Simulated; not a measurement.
Starting geometry of a relaxation of a model of amorphous Ta27N22, as a machine-learned potential (CHGNet) left it. It is a model cell: composition and starting density were chosen by hand, and all elements were melted together. Formal charges leave 69 electrons over.

```yaml
crystal:
  lattice:
    - [8.46316, 0.00000, 0.00000]
    - [0.00000, 8.46316, 0.00000]
    - [0.00000, 0.00000, 8.46316]
  atoms:
    - { symbol: Ta, position: [0.14970, 0.65867, 0.04127] }
    - { symbol: Ta, position: [0.84334, 0.16211, 0.31916] }
    - { symbol: Ta, position: [0.92705, 0.12502, 0.68737] }
    - { symbol: Ta, position: [0.44460, 0.26335, 0.05955] }
    - { symbol: Ta, position: [0.54795, 0.96542, 0.84118] }
    - { symbol: Ta, position: [0.91233, 0.77035, 0.59657] }
    - { symbol: Ta, position: [0.77154, 0.18702, 0.99808] }
    - { symbol: Ta, position: [0.50322, 0.62758, 0.95222] }
    - { symbol: Ta, position: [0.62292, 0.98492, 0.52261] }
    - { symbol: Ta, position: [0.04705, 0.95079, 0.19460] }
    - { symbol: Ta, position: [0.54872, 0.65773, 0.57135] }
    - { symbol: Ta, position: [0.21243, 0.03254, 0.86258] }
    - { symbol: Ta, position: [0.81660, 0.48122, 0.16358] }
    - { symbol: Ta, position: [0.91505, 0.48454, 0.83833] }
    - { symbol: Ta, position: [0.84908, 0.43394, 0.51087] }
    - { symbol: Ta, position: [0.27951, 0.89680, 0.47196] }
    - { symbol: Ta, position: [0.09454, 0.30111, 0.05627] }
    - { symbol: Ta, position: [0.20138, 0.20937, 0.35034] }
    - { symbol: Ta, position: [0.73965, 0.76882, 0.27653] }
    - { symbol: Ta, position: [0.41834, 0.59072, 0.26630] }
    - { symbol: Ta, position: [0.53419, 0.29899, 0.38959] }
    - { symbol: Ta, position: [0.42016, 0.92132, 0.15307] }
    - { symbol: Ta, position: [0.60271, 0.34537, 0.74046] }
    - { symbol: Ta, position: [0.27338, 0.32765, 0.65246] }
    - { symbol: Ta, position: [0.22710, 0.69199, 0.71354] }
    - { symbol: Ta, position: [0.85275, 0.84636, 0.95917] }
    - { symbol: Ta, position: [0.10819, 0.58813, 0.38298] }
    - { symbol: N, position: [0.86468, 0.93376, 0.40647] }
    - { symbol: N, position: [0.76665, 0.92634, 0.72745] }
    - { symbol: N, position: [0.98643, 0.07932, 0.94347] }
    - { symbol: N, position: [0.65397, 0.53464, 0.35943] }
    - { symbol: N, position: [0.10540, 0.93857, 0.65333] }
    - { symbol: N, position: [0.50826, 0.82287, 0.37012] }
    - { symbol: N, position: [0.62674, 0.82962, 0.04655] }
    - { symbol: N, position: [0.66411, 0.41677, 0.97035] }
    - { symbol: N, position: [0.00996, 0.71307, 0.83772] }
    - { symbol: N, position: [0.41211, 0.52252, 0.73385] }
    - { symbol: N, position: [0.72582, 0.21772, 0.54657] }
    - { symbol: N, position: [0.31202, 0.47063, 0.05524] }
    - { symbol: N, position: [0.31322, 0.42790, 0.41752] }
    - { symbol: N, position: [0.07240, 0.50343, 0.62500] }
    - { symbol: N, position: [0.33695, 0.82069, 0.91485] }
    - { symbol: N, position: [0.22180, 0.77541, 0.25160] }
    - { symbol: N, position: [0.60204, 0.13395, 0.20633] }
    - { symbol: N, position: [0.74661, 0.57405, 0.68465] }
    - { symbol: N, position: [0.40378, 0.18908, 0.81460] }
    - { symbol: N, position: [0.00102, 0.36863, 0.30152] }
    - { symbol: N, position: [0.24539, 0.10286, 0.11665] }
    - { symbol: N, position: [0.39090, 0.12058, 0.49222] }
```

All values below come from PBE, scalar-relativistic without spin-orbit coupling (plane waves to 420 eV, PAW). Sampling: one k-point at (1/4, 1/4, 1/4); Fermi-Dirac width 0.1 eV; no spin polarisation, though the count of electrons is odd. One k-point is coarse where levels lie close to the Fermi energy, as here: forces can move by some tenths of an eV/Å on a denser mesh. The cell may change its volume, not its shape.

Cut-offs for bonds: Ta-Ta 3.12 Å, Ta-N 2.72 Å, N-N 1.70 Å. Two cations that share two anions don't count as bonded, nor two that share one unless they lie closer than Ta-Ta 3.04 Å.

Problem. What does the relaxation do?

Solution. The energy falls by 45 meV/atom in 13 steps, and the largest force component goes from 1.64 to 0.026 eV/Å. The calculation finished and met its thresholds. The volume changes by +1.3 %, to 613.9 Å³ (the energy change holds a step of up to some meV/atom where a fresh plane-wave basis is taken at the new cell). Stress components of up to 4.2 GPa stay. Mean coordination at one set of cut-offs (metal atoms count anions alone where O, N, F or Cl are present): Ta 4.44 to 4.33, N 5.45 to 5.32.

Problem. Which 6 atoms move most, and how (Å, apart from the cell's own change and a common shift)?

Solution. 
```tsv
atom	dx	dy	dz
Ta10	-0.05	-0.37	0.49
N45	0.18	0.35	-0.09
Ta24	-0.32	0.19	0.14
Ta23	-0.18	-0.29	0.00
N41	-0.08	0.31	-0.07
N49	0.09	-0.18	-0.25
```
